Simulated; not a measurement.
For Ca(OH)2 (P-3m1, No. 164), rVV10 (PAW) gives:

| Item | Value |
|---|---|
| lattice constant a | 3.599 Å |
| c axis length | 4.804 Å |

What does HSE06 (PAW) give for the same quantities?


- lattice constant a: 3.599 Å (stays essentially unchanged)
- lattice parameter c: 4.985 Å (rises by 3.8 %)

Changes are worked out from the printed values.

Unless a cell is named, each level is at its own relaxed cell (rVV10 10.78, HSE06 11.19 Å³/atom).

Caveats: the relaxation could not lower the start's symmetry, so the cell can be a saddle point above a distorted one (rVV10, HSE06). The program's density-functional and Hartree–Fock values are scalar-relativistic unless marked +SOC, with PAW data made under PBE.

The program is a code for electronic structure.
